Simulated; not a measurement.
Starting geometry of a relaxation of a model of amorphous Si71 on silicon (001), as a machine-learned potential (CHGNet) left it. It is a model cell: composition and starting density were chosen by hand.

```yaml
crystal:
  lattice:
    - [11.60362, 0.00000, 0.00000]
    - [0.00000, 11.60362, 0.00000]
    - [0.00000, 0.00000, 22.14297]
  atoms:
    - { symbol: Si, position: [0.99974, 0.99860, 0.01367] }
    - { symbol: Si, position: [0.99852, 0.33304, 0.00554] }
    - { symbol: Si, position: [0.99538, 0.66644, 0.01412] }
    - { symbol: Si, position: [0.32994, 0.00185, 0.01032] }
    - { symbol: Si, position: [0.32607, 0.33044, 0.00774] }
    - { symbol: Si, position: [0.32558, 0.66216, 0.01015] }
    - { symbol: Si, position: [0.66320, 0.00536, 0.01599] }
    - { symbol: Si, position: [0.66543, 0.32663, 0.01237] }
    - { symbol: Si, position: [0.66159, 0.66753, 0.01861] }
    - { symbol: Si, position: [0.00153, 0.16850, 0.07219] }
    - { symbol: Si, position: [0.99895, 0.49640, 0.07243] }
    - { symbol: Si, position: [0.99986, 0.83295, 0.07610] }
    - { symbol: Si, position: [0.32823, 0.16783, 0.07353] }
    - { symbol: Si, position: [0.33094, 0.49603, 0.07170] }
    - { symbol: Si, position: [0.33231, 0.83275, 0.07246] }
    - { symbol: Si, position: [0.66930, 0.16824, 0.07834] }
    - { symbol: Si, position: [0.66481, 0.49535, 0.07530] }
    - { symbol: Si, position: [0.66230, 0.83645, 0.07718] }
    - { symbol: Si, position: [0.16564, 0.16682, 0.13663] }
    - { symbol: Si, position: [0.16707, 0.49937, 0.13545] }
    - { symbol: Si, position: [0.16820, 0.83232, 0.13711] }
    - { symbol: Si, position: [0.49800, 0.16672, 0.13757] }
    - { symbol: Si, position: [0.49726, 0.49769, 0.13675] }
    - { symbol: Si, position: [0.49609, 0.83275, 0.13809] }
    - { symbol: Si, position: [0.83787, 0.16679, 0.13720] }
    - { symbol: Si, position: [0.83373, 0.49837, 0.13572] }
    - { symbol: Si, position: [0.83271, 0.83229, 0.13787] }
    - { symbol: Si, position: [0.16833, 0.99921, 0.19903] }
    - { symbol: Si, position: [0.17066, 0.33434, 0.19759] }
    - { symbol: Si, position: [0.16848, 0.66607, 0.19972] }
    - { symbol: Si, position: [0.50040, 0.99939, 0.19999] }
    - { symbol: Si, position: [0.50090, 0.33255, 0.19927] }
    - { symbol: Si, position: [0.49723, 0.66442, 0.19973] }
    - { symbol: Si, position: [0.83560, 0.99850, 0.19915] }
    - { symbol: Si, position: [0.83684, 0.33423, 0.19794] }
    - { symbol: Si, position: [0.83456, 0.66422, 0.19911] }
    - { symbol: Si, position: [0.00121, 0.99717, 0.26117] }
    - { symbol: Si, position: [0.00500, 0.33836, 0.25839] }
    - { symbol: Si, position: [0.00241, 0.66495, 0.26274] }
    - { symbol: Si, position: [0.33459, 0.99936, 0.26282] }
    - { symbol: Si, position: [0.33646, 0.33205, 0.26248] }
    - { symbol: Si, position: [0.33258, 0.66817, 0.26478] }
    - { symbol: Si, position: [0.66985, 0.99660, 0.26133] }
    - { symbol: Si, position: [0.67056, 0.33250, 0.25986] }
    - { symbol: Si, position: [0.66661, 0.66010, 0.26023] }
    - { symbol: Si, position: [0.00798, 0.17126, 0.31696] }
    - { symbol: Si, position: [0.00714, 0.49782, 0.32461] }
    - { symbol: Si, position: [0.99818, 0.83028, 0.32610] }
    - { symbol: Si, position: [0.34158, 0.16433, 0.32438] }
    - { symbol: Si, position: [0.33706, 0.49812, 0.32564] }
    - { symbol: Si, position: [0.32865, 0.83920, 0.32915] }
    - { symbol: Si, position: [0.67703, 0.16674, 0.32183] }
    - { symbol: Si, position: [0.67249, 0.49505, 0.32420] }
    - { symbol: Si, position: [0.66524, 0.82360, 0.32221] }
    - { symbol: Si, position: [0.16999, 0.17021, 0.38033] }
    - { symbol: Si, position: [0.17185, 0.49974, 0.38677] }
    - { symbol: Si, position: [0.15731, 0.84687, 0.39168] }
    - { symbol: Si, position: [0.51534, 0.16552, 0.38487] }
    - { symbol: Si, position: [0.50581, 0.49571, 0.38597] }
    - { symbol: Si, position: [0.50122, 0.83207, 0.38677] }
    - { symbol: Si, position: [0.84761, 0.18014, 0.38065] }
    - { symbol: Si, position: [0.84381, 0.48618, 0.38703] }
    - { symbol: Si, position: [0.82817, 0.80598, 0.38642] }
    - { symbol: Si, position: [0.13573, 0.09707, 0.54116] }
    - { symbol: Si, position: [0.01618, 0.97669, 0.60820] }
    - { symbol: Si, position: [0.82585, 0.33157, 0.94494] }
    - { symbol: Si, position: [0.82473, 0.67522, 0.95681] }
    - { symbol: Si, position: [0.49996, 0.64531, 0.95701] }
    - { symbol: Si, position: [0.13616, 0.50703, 0.87699] }
    - { symbol: Si, position: [0.84439, 0.64101, 0.45288] }
    - { symbol: Si, position: [0.98655, 0.26692, 0.69482] }
    - { symbol: Si, position: [0.61456, 0.20072, 0.83217] }
    - { symbol: Si, position: [0.49741, 0.27013, 0.95958] }
    - { symbol: Si, position: [0.67921, 0.16331, 0.58151] }
    - { symbol: Si, position: [0.54212, 0.86634, 0.58148] }
    - { symbol: Si, position: [0.31631, 0.77192, 0.83150] }
    - { symbol: Si, position: [0.94914, 0.67717, 0.76387] }
    - { symbol: Si, position: [0.75963, 0.04287, 0.71521] }
    - { symbol: Si, position: [0.34645, 0.98024, 0.70107] }
    - { symbol: Si, position: [0.16239, 0.99440, 0.95005] }
    - { symbol: Si, position: [0.34759, 0.96897, 0.80623] }
    - { symbol: Si, position: [0.52272, 0.02438, 0.85437] }
    - { symbol: Si, position: [0.64068, 0.85936, 0.83600] }
    - { symbol: Si, position: [0.51438, 0.04798, 0.54106] }
    - { symbol: Si, position: [0.87459, 0.11798, 0.63755] }
    - { symbol: Si, position: [0.32056, 0.36394, 0.67126] }
    - { symbol: Si, position: [0.80565, 0.71328, 0.69083] }
    - { symbol: Si, position: [0.90506, 0.04225, 0.79479] }
    - { symbol: Si, position: [0.60683, 0.53610, 0.86554] }
    - { symbol: Si, position: [0.11645, 0.41881, 0.66196] }
    - { symbol: Si, position: [0.42216, 0.46212, 0.59135] }
    - { symbol: Si, position: [0.18196, 0.40180, 0.47848] }
    - { symbol: Si, position: [0.39955, 0.17079, 0.66526] }
    - { symbol: Si, position: [0.81373, 0.84019, 0.89413] }
    - { symbol: Si, position: [0.66869, 0.64780, 0.50612] }
    - { symbol: Si, position: [0.81722, 0.21027, 0.84927] }
    - { symbol: Si, position: [0.50661, 0.71511, 0.85971] }
    - { symbol: Si, position: [0.90143, 0.79052, 0.60120] }
    - { symbol: Si, position: [0.16184, 0.34337, 0.94143] }
    - { symbol: Si, position: [0.82932, 0.00260, 0.95590] }
    - { symbol: Si, position: [0.11421, 0.01969, 0.44383] }
    - { symbol: Si, position: [0.15101, 0.82960, 0.88737] }
    - { symbol: Si, position: [0.24834, 0.58625, 0.79558] }
    - { symbol: Si, position: [0.91305, 0.05255, 0.45312] }
    - { symbol: Si, position: [0.11276, 0.59886, 0.71630] }
    - { symbol: Si, position: [0.61478, 0.19368, 0.67988] }
    - { symbol: Si, position: [0.67603, 0.86030, 0.72875] }
    - { symbol: Si, position: [0.15346, 0.66251, 0.94783] }
    - { symbol: Si, position: [0.68394, 0.37249, 0.72546] }
    - { symbol: Si, position: [0.49488, 0.82770, 0.68088] }
    - { symbol: Si, position: [0.97584, 0.64409, 0.53667] }
    - { symbol: Si, position: [0.94311, 0.50896, 0.82417] }
    - { symbol: Si, position: [0.51679, 0.32901, 0.44845] }
    - { symbol: Si, position: [0.35952, 0.33357, 0.51550] }
    - { symbol: Si, position: [0.86727, 0.34450, 0.77128] }
    - { symbol: Si, position: [0.67706, 0.54917, 0.67039] }
    - { symbol: Si, position: [0.02565, 0.28482, 0.51290] }
    - { symbol: Si, position: [0.85129, 0.32648, 0.45403] }
    - { symbol: Si, position: [0.06372, 0.46627, 0.56116] }
    - { symbol: Si, position: [0.68097, 0.32572, 0.51628] }
    - { symbol: Si, position: [0.49915, 0.05982, 0.95830] }
    - { symbol: Si, position: [0.54700, 0.38689, 0.80303] }
    - { symbol: Si, position: [0.97217, 0.84522, 0.82883] }
    - { symbol: Si, position: [0.50435, 0.66295, 0.44536] }
    - { symbol: Si, position: [0.55935, 0.99801, 0.44112] }
    - { symbol: Si, position: [0.72802, 0.82290, 0.54874] }
    - { symbol: Si, position: [0.39614, 0.48080, 0.74844] }
    - { symbol: Si, position: [0.62661, 0.49214, 0.57210] }
    - { symbol: Si, position: [0.14309, 0.96587, 0.69060] }
    - { symbol: Si, position: [0.75670, 0.93211, 0.46009] }
    - { symbol: Si, position: [0.48599, 0.61967, 0.68298] }
    - { symbol: Si, position: [0.34006, 0.14944, 0.56144] }
    - { symbol: Si, position: [0.07347, 0.11782, 0.75077] }
    - { symbol: Si, position: [0.79997, 0.51296, 0.89776] }
```

Level of theory: PBE, scalar-relativistic without spin-orbit coupling (plane waves to 420 eV, PAW). Sampling: the zone centre alone; Fermi-Dirac width 0.05 eV; no spin polarisation. One k-point is coarse where levels lie close to the Fermi energy, as here: forces can move by some tenths of an eV/Å on a denser mesh. The cell may change along c alone.

Bonds are counted up to Si-Si 2.70 Å.

Problem. What does the relaxation do?

Solution. The energy falls by 41 meV/atom in 28 steps, and the largest force component goes from 0.85 to 0.028 eV/Å. The run converged. The volume changes by -2.0 %, to 2922.1 Å³ (the energy change holds a step of up to some meV/atom where a fresh plane-wave basis is taken at the new cell). Stress components of up to 1.0 GPa stay. Mean coordination at one set of cut-offs (metal atoms count anions alone where O, N, F or Cl are present; crystal and film together): Si 3.87 to 3.91. A later run seeded with moments kept them.

Problem. How do the atoms move (Å, apart from the cell's own change and a common shift)?

Solution. 
```json
[
 {"atom": "Si79", "dx": "-0.96", "dy": "0.87", "dz": "0.43"},
 {"atom": "Si88", "dx": "0.60", "dy": "-0.63", "dz": "-0.66"},
 {"atom": "Si81", "dx": "0.47", "dy": "-0.48", "dz": "-0.73"},
 {"atom": "Si75", "dx": "0.40", "dy": "0.49", "dz": "0.66"},
 {"atom": "Si92", "dx": "0.09", "dy": "-0.62", "dz": "-0.66"},
 {"atom": "Si72", "dx": "-0.44", "dy": "0.22", "dz": "0.56"},
 {"atom": "Si96", "dx": "-0.35", "dy": "-0.03", "dz": "0.54"},
 {"atom": "Si129", "dx": "-0.48", "dy": "-0.31", "dz": "-0.03"},
 {"atom": "Si119", "dx": "-0.45", "dy": "-0.12", "dz": "0.23"},
 {"atom": "Si100", "dx": "-0.02", "dy": "0.32", "dz": "-0.33"},
 {"atom": "Si133", "dx": "0.24", "dy": "0.20", "dz": "0.28"},
 {"atom": "Si105", "dx": "0.18", "dy": "0.28", "dz": "-0.24"},
 {"atom": "Si110", "dx": "0.03", "dy": "-0.10", "dz": "0.35"},
 {"atom": "Si115", "dx": "-0.05", "dy": "-0.27", "dz": "0.24"},
 {"atom": "Si65", "dx": "-0.21", "dy": "0.12", "dz": "-0.22"},
 {"atom": "Si89", "dx": "-0.17", "dy": "0.03", "dz": "0.24"},
 {"atom": "Si123", "dx": "0.14", "dy": "-0.25", "dz": "-0.04"},
 {"atom": "Si93", "dx": "-0.14", "dy": "0.21", "dz": "0.12"},
 {"atom": "Si104", "dx": "0.09", "dy": "-0.08", "dz": "0.24"},
 {"atom": "Si66", "dx": "-0.11", "dy": "0.19", "dz": "0.16"},
 {"atom": "Si77", "dx": "0.14", "dy": "-0.22", "dz": "-0.02"},
 {"atom": "Si57", "dx": "0.09", "dy": "-0.24", "dz": "0.00"},
 {"atom": "Si1", "dx": "-0.06", "dy": "0.16", "dz": "-0.16"},
 {"atom": "Si85", "dx": "-0.14", "dy": "0.09", "dz": "-0.16"},
 {"atom": "Si61", "dx": "0.02", "dy": "-0.20", "dz": "0.07"},
 {"atom": "Si56", "dx": "0.04", "dy": "0.20", "dz": "-0.02"},
 {"atom": "Si111", "dx": "-0.11", "dy": "-0.15", "dz": "-0.08"},
 {"atom": "Si73", "dx": "0.04", "dy": "-0.19", "dz": "-0.03"},
 {"atom": "Si83", "dx": "0.15", "dy": "0.12", "dz": "-0.02"},
 {"atom": "Si121", "dx": "-0.07", "dy": "-0.17", "dz": "-0.03"},
 {"atom": "Si107", "dx": "0.18", "dy": "-0.06", "dz": "-0.02"},
 {"atom": "Si134", "dx": "-0.09", "dy": "0.14", "dz": "0.08"},
 {"atom": "Si112", "dx": "-0.07", "dy": "-0.14", "dz": "0.08"},
 {"atom": "Si97", "dx": "0.12", "dy": "0.12", "dz": "-0.04"},
 {"atom": "Si90", "dx": "-0.04", "dy": "0.11", "dz": "0.13"},
 {"atom": "Si82", "dx": "-0.04", "dy": "-0.02", "dz": "-0.16"},
 {"atom": "Si106", "dx": "-0.07", "dy": "0.09", "dz": "0.12"},
 {"atom": "Si94", "dx": "0.13", "dy": "0.10", "dz": "-0.02"},
 {"atom": "Si118", "dx": "0.08", "dy": "-0.08", "dz": "-0.12"},
 {"atom": "Si99", "dx": "-0.04", "dy": "-0.16", "dz": "-0.01"},
 {"atom": "Si87", "dx": "0.15", "dy": "-0.05", "dz": "-0.03"},
 {"atom": "Si86", "dx": "-0.02", "dy": "0.16", "dz": "0.01"},
 {"atom": "Si91", "dx": "0.09", "dy": "0.13", "dz": "0.02"},
 {"atom": "Si67", "dx": "0.01", "dy": "0.15", "dz": "0.06"},
 {"atom": "Si132", "dx": "0.01", "dy": "0.14", "dz": "0.07"},
 {"atom": "Si120", "dx": "0.12", "dy": "0.00", "dz": "-0.10"},
 {"atom": "Si114", "dx": "0.00", "dy": "0.13", "dz": "-0.09"},
 {"atom": "Si84", "dx": "0.03", "dy": "0.11", "dz": "0.11"},
 {"atom": "Si101", "dx": "0.06", "dy": "-0.13", "dz": "-0.06"},
 {"atom": "Si109", "dx": "0.05", "dy": "0.06", "dz": "0.13"},
 {"atom": "Si124", "dx": "0.09", "dy": "-0.02", "dz": "-0.11"},
 {"atom": "Si7", "dx": "0.05", "dy": "0.02", "dz": "-0.14"},
 {"atom": "Si12", "dx": "-0.01", "dy": "0.13", "dz": "-0.07"},
 {"atom": "Si128", "dx": "0.10", "dy": "-0.10", "dz": "-0.03"},
 {"atom": "Si70", "dx": "-0.12", "dy": "-0.03", "dz": "-0.08"},
 {"atom": "Si8", "dx": "-0.09", "dy": "0.00", "dz": "0.10"},
 {"atom": "Si117", "dx": "0.06", "dy": "0.07", "dz": "-0.10"},
 {"atom": "Si76", "dx": "0.07", "dy": "-0.07", "dz": "-0.09"},
 {"atom": "Si80", "dx": "0.01", "dy": "0.11", "dz": "-0.07"},
 {"atom": "Si55", "dx": "0.09", "dy": "0.08", "dz": "0.05"},
 {"atom": "Si5", "dx": "0.00", "dy": "-0.10", "dz": "-0.08"},
 {"atom": "Si74", "dx": "-0.01", "dy": "0.12", "dz": "0.03"},
 {"atom": "Si131", "dx": "0.02", "dy": "-0.07", "dz": "-0.10"},
 {"atom": "Si102", "dx": "0.11", "dy": "0.04", "dz": "-0.02"},
 {"atom": "Si71", "dx": "0.00", "dy": "-0.06", "dz": "0.10"},
 {"atom": "Si126", "dx": "-0.08", "dy": "-0.02", "dz": "0.08"},
 {"atom": "Si69", "dx": "-0.09", "dy": "-0.07", "dz": "0.00"},
 {"atom": "Si122", "dx": "-0.03", "dy": "0.10", "dz": "0.05"},
 {"atom": "Si95", "dx": "-0.09", "dy": "-0.01", "dz": "0.06"},
 {"atom": "Si98", "dx": "0.03", "dy": "-0.02", "dz": "-0.10"},
 {"atom": "Si127", "dx": "-0.01", "dy": "0.09", "dz": "0.06"},
 {"atom": "Si52", "dx": "0.03", "dy": "-0.10", "dz": "0.01"},
 {"atom": "Si116", "dx": "0.10", "dy": "0.01", "dz": "-0.03"},
 {"atom": "Si64", "dx": "-0.03", "dy": "0.07", "dz": "-0.07"},
 {"atom": "Si103", "dx": "-0.09", "dy": "0.02", "dz": "-0.04"},
 {"atom": "Si4", "dx": "-0.05", "dy": "-0.08", "dz": "0.02"},
 {"atom": "Si53", "dx": "0.04", "dy": "-0.06", "dz": "-0.06"},
 {"atom": "Si44", "dx": "0.01", "dy": "-0.09", "dz": "-0.01"},
 {"atom": "Si15", "dx": "0.00", "dy": "-0.09", "dz": "-0.02"},
 {"atom": "Si46", "dx": "0.04", "dy": "0.03", "dz": "0.07"},
 {"atom": "Si14", "dx": "0.00", "dy": "-0.08", "dz": "-0.04"},
 {"atom": "Si6", "dx": "0.02", "dy": "-0.08", "dz": "-0.03"},
 {"atom": "Si3", "dx": "0.02", "dy": "0.07", "dz": "0.04"},
 {"atom": "Si18", "dx": "0.05", "dy": "0.06", "dz": "-0.03"},
 {"atom": "Si2", "dx": "-0.03", "dy": "0.06", "dz": "0.03"},
 {"atom": "Si37", "dx": "0.03", "dy": "0.03", "dz": "0.07"},
 {"atom": "Si42", "dx": "0.02", "dy": "0.01", "dz": "-0.07"},
 {"atom": "Si59", "dx": "0.01", "dy": "-0.03", "dz": "-0.07"},
 {"atom": "Si51", "dx": "0.00", "dy": "-0.05", "dz": "-0.06"},
 {"atom": "Si125", "dx": "0.03", "dy": "-0.01", "dz": "0.07"},
 {"atom": "Si130", "dx": "-0.02", "dy": "0.02", "dz": "0.07"},
 {"atom": "Si50", "dx": "0.00", "dy": "0.02", "dz": "-0.07"},
 {"atom": "Si43", "dx": "-0.01", "dy": "-0.07", "dz": "0.01"},
 {"atom": "Si68", "dx": "0.06", "dy": "0.04", "dz": "0.00"},
 {"atom": "Si13", "dx": "0.00", "dy": "-0.07", "dz": "0.00"},
 {"atom": "Si9", "dx": "0.02", "dy": "0.04", "dz": "0.05"},
 {"atom": "Si47", "dx": "0.04", "dy": "0.05", "dz": "-0.03"},
 {"atom": "Si113", "dx": "0.06", "dy": "0.00", "dz": "-0.02"},
 {"atom": "Si62", "dx": "0.00", "dy": "-0.04", "dz": "-0.05"},
 {"atom": "Si11", "dx": "-0.02", "dy": "0.05", "dz": "0.03"},
 {"atom": "Si48", "dx": "0.02", "dy": "0.02", "dz": "0.06"},
 {"atom": "Si16", "dx": "0.00", "dy": "-0.06", "dz": "0.01"},
 {"atom": "Si54", "dx": "0.00", "dy": "-0.06", "dz": "0.00"},
 {"atom": "Si34", "dx": "0.03", "dy": "-0.01", "dz": "0.05"},
 {"atom": "Si45", "dx": "0.00", "dy": "-0.04", "dz": "-0.04"},
 {"atom": "Si39", "dx": "-0.03", "dy": "0.04", "dz": "-0.03"},
 {"atom": "Si21", "dx": "-0.02", "dy": "0.03", "dz": "-0.05"},
 {"atom": "Si22", "dx": "0.00", "dy": "-0.05", "dz": "-0.03"},
 {"atom": "Si33", "dx": "0.01", "dy": "0.00", "dz": "-0.06"},
 {"atom": "Si78", "dx": "0.03", "dy": "0.03", "dz": "-0.03"},
 {"atom": "Si17", "dx": "-0.04", "dy": "0.02", "dz": "0.03"},
 {"atom": "Si24", "dx": "0.03", "dy": "0.01", "dz": "-0.05"},
 {"atom": "Si10", "dx": "-0.03", "dy": "0.04", "dz": "0.01"},
 {"atom": "Si27", "dx": "0.02", "dy": "0.04", "dz": "-0.02"},
 {"atom": "Si32", "dx": "0.02", "dy": "-0.04", "dz": "-0.02"},
 {"atom": "Si30", "dx": "-0.02", "dy": "0.01", "dz": "-0.04"},
 {"atom": "Si25", "dx": "-0.01", "dy": "-0.03", "dz": "0.03"},
 {"atom": "Si49", "dx": "0.05", "dy": "-0.01", "dz": "0.00"},
 {"atom": "Si63", "dx": "-0.01", "dy": "0.01", "dz": "0.04"},
 {"atom": "Si36", "dx": "0.00", "dy": "0.02", "dz": "-0.04"},
 {"atom": "Si23", "dx": "-0.04", "dy": "-0.02", "dz": "-0.01"},
 {"atom": "Si58", "dx": "0.02", "dy": "-0.03", "dz": "0.02"},
 {"atom": "Si31", "dx": "-0.01", "dy": "-0.03", "dz": "0.00"},
 {"atom": "Si41", "dx": "0.01", "dy": "-0.02", "dz": "-0.02"},
 {"atom": "Si60", "dx": "-0.03", "dy": "0.01", "dz": "0.00"},
 {"atom": "Si108", "dx": "0.00", "dy": "-0.02", "dz": "0.03"},
 {"atom": "Si26", "dx": "-0.03", "dy": "-0.01", "dz": "0.01"},
 {"atom": "Si29", "dx": "0.01", "dy": "-0.02", "dz": "0.01"},
 {"atom": "Si20", "dx": "0.00", "dy": "-0.02", "dz": "-0.01"},
 {"atom": "Si19", "dx": "-0.02", "dy": "-0.01", "dz": "0.00"},
 {"atom": "Si35", "dx": "0.01", "dy": "-0.01", "dz": "0.01"},
 {"atom": "Si40", "dx": "-0.01", "dy": "0.00", "dz": "-0.02"},
 {"atom": "Si28", "dx": "-0.01", "dy": "0.00", "dz": "0.01"},
 {"atom": "Si38", "dx": "0.01", "dy": "-0.01", "dz": "0.01"}
]
```
